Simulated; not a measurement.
A structure of (Ge,Sn) alloy cell Sn31Ge23 (diamond start) off equilibrium:

```xyz
54
Lattice="0.0081 9.4134 9.4185 9.4152 0.0050 9.4216 9.4101 9.4114 0.0101" Properties=species:S:1:pos:R:3 pbc="T T T"
Sn     0.1598     0.1835     0.1325
Sn     3.2160     2.9452     0.0974
Sn     6.2340     6.0237    -0.0184
Ge     3.1616     0.2176     3.2452
Sn     6.2129     3.0741     3.2123
Ge     9.3833     6.1843     3.2979
Ge     6.1607     0.0972     6.0003
Ge     9.3697     3.2204     6.1507
Ge    12.5038     6.3460     6.2662
Ge     0.1881     3.0855     3.3663
Ge     3.0355     5.8844     3.2096
Sn     6.4449     9.4629     3.4041
Ge     3.1247     3.0468     6.0384
Sn     6.3014     6.1530     6.0904
Sn     9.4372     9.5437     6.2279
Sn     6.2940     3.2271     9.2985
Sn     9.5451     6.2895     9.5002
Sn    12.3204     9.3765     9.2356
Sn    -0.0345     6.2159     6.0823
Ge     3.3115     9.5490     6.4253
Ge     6.4238    12.4993     6.3189
Ge     3.1484     6.3485     9.4048
Sn     6.2167     9.6804     9.4783
Sn     9.3417    12.4252     9.3186
Sn     6.3486     6.3923    12.6122
Ge     9.2077     9.4360    12.6148
Sn    12.4726    12.5759    12.6314
Ge     1.6195     1.6828     1.8840
Ge     4.6417     4.6370     1.7058
Sn     7.8960     7.7247     1.5925
Ge     4.6361     1.5964     4.7053
Ge     7.9153     4.5893     4.5961
Sn    11.0414     7.8763     4.5792
Sn     7.8469     1.4834     7.6127
Sn    11.0674     4.5810     7.7676
Sn    14.2495     7.8723     7.7097
Ge     1.6124     4.5520     4.7629
Sn     4.3904     7.7745     4.6391
Ge     7.9416    11.2430     4.7750
Sn     4.4215     4.6797     7.6869
Sn     7.7648     7.8857     7.8696
Ge    11.0698    11.1863     7.6354
Sn     8.0150     4.5267    11.1997
Sn    11.0605     7.8694    11.3921
Sn    14.1236    10.8586    10.9641
Sn     1.6109     7.8634     7.7421
Ge     4.8243    11.1325     7.6858
Ge     7.8585    14.0297     7.7118
Sn     4.5526     7.9841    11.0501
Ge     7.8980    11.0166    11.1348
Sn    10.8695    14.2335    10.9053
Ge     7.8232     8.0290    14.1858
Sn    10.8931    10.8002    14.2448
Sn    14.2040    14.1133    14.3376
```

Calculation: PBE (plane waves to 420 eV, PAW). No spin–orbit coupling. Its k-point mesh 2×2×2 shifted by 0.5, 0.5, 0.5, Fermi–Dirac width 0.01 eV.

Question: What forces act on the atoms (eV/Å, in the order given), and what is the pressure?

Answer: 
| atom | Fx | Fy | Fz |
|---|---|---|---|
| Sn1 | -0.229 | -0.521 | -0.112 |
| Sn2 | -0.021 | 0.362 | -0.083 |
| Sn3 | 0.126 | 0.270 | -0.042 |
| Ge4 | -0.373 | -0.442 | -0.463 |
| Sn5 | 0.343 | 0.321 | -0.421 |
| Ge6 | -0.102 | 0.082 | -0.777 |
| Ge7 | 0.414 | -0.463 | 0.558 |
| Ge8 | 0.028 | -0.397 | 0.076 |
| Ge9 | 0.433 | -0.268 | 0.051 |
| Ge10 | -0.459 | 0.023 | -0.305 |
| Ge11 | 0.105 | 0.713 | -0.160 |
| Sn12 | -0.475 | -0.132 | -0.650 |
| Ge13 | -0.309 | 0.084 | 0.679 |
| Sn14 | -0.121 | 0.309 | 0.181 |
| Sn15 | -0.109 | 0.072 | 0.219 |
| Sn16 | -0.189 | -0.518 | 0.315 |
| Sn17 | -0.186 | -0.019 | 0.084 |
| Sn18 | 0.651 | 0.261 | 0.364 |
| Sn19 | -0.218 | 0.184 | 0.317 |
| Ge20 | -0.525 | -0.528 | -0.360 |
| Ge21 | -0.174 | 0.484 | -0.210 |
| Ge22 | -0.570 | -0.019 | -0.154 |
| Sn23 | 0.124 | -0.425 | -0.220 |
| Sn24 | 0.244 | 0.394 | -0.153 |
| Sn25 | 0.019 | -0.182 | 0.230 |
| Ge26 | 0.347 | -0.237 | 0.325 |
| Sn27 | 0.328 | -0.204 | -0.235 |
| Ge28 | 0.185 | -0.300 | -0.224 |
| Ge29 | 0.008 | -0.062 | -0.398 |
| Sn30 | 0.155 | 0.165 | 0.439 |
| Ge31 | 0.049 | -0.297 | 0.110 |
| Ge32 | 0.295 | 0.322 | 0.561 |
| Sn33 | -0.070 | -0.167 | 0.494 |
| Sn34 | -0.038 | 0.731 | 0.220 |
| Sn35 | -0.293 | 0.542 | -0.028 |
| Sn36 | -0.687 | -0.130 | -0.021 |
| Ge37 | 0.037 | 0.002 | -0.276 |
| Sn38 | 0.768 | 0.201 | 0.303 |
| Ge39 | 0.028 | -0.596 | 0.199 |
| Sn40 | 0.751 | 0.277 | 0.421 |
| Sn41 | 0.215 | -0.159 | 0.132 |
| Ge42 | -0.344 | -0.679 | 0.255 |
| Sn43 | -0.071 | 0.536 | -0.601 |
| Sn44 | -0.469 | -0.203 | -0.821 |
| Sn45 | -0.031 | 0.289 | -0.087 |
| Sn46 | 0.591 | 0.335 | 0.691 |
| Ge47 | 0.141 | -0.266 | 0.466 |
| Ge48 | -0.224 | -0.270 | 0.375 |
| Sn49 | 0.295 | 0.024 | -0.226 |
| Ge50 | -0.098 | -0.257 | -0.345 |
| Sn51 | 0.302 | 0.008 | 0.294 |
| Ge52 | -0.327 | -0.036 | -0.642 |
| Sn53 | 0.072 | 0.619 | -0.084 |
| Sn54 | -0.342 | 0.166 | -0.262 |

Pressure: 0.11 GPa.
